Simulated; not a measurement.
## A computed series for KBr: response to strain

Base system: KBr in the rock salt structure (space group Fm-3m, No. 225; a = 6.7055 Å). Axes: x, y, z lie along the cube axes.

Strains are applied to the cell and any free atomic positions relax; under biaxial strain the out-of-plane vector relaxes too.

Level of theory: plane-wave PAW DFT at the PBE level (unnamed code 420 eV), no SOC.

| biaxial strain, plane normal [111], relaxed out of plane (%) | band gap (eV) |
|---|---|
| 0 | 4.31 |
| 0.42 | 4.29 |
| 0.83 | 4.27 |
| 1.25 | 4.24 |
| 1.67 | 4.22 |
| 2.08 | ? |
| 2.5 | 4.18 |

Q: Fit E_g = E₀ + Dε (ε in %) to the rows shown and predict the withheld row.

A: Least squares on the printed values gives E₀ = 4.31 eV, D = -53.1 meV per % of strain (largest residual 0.00 eV); this predicts 4.20 eV, and the run gives 4.20 eV, in agreement.

Stability against distortions was not tested.
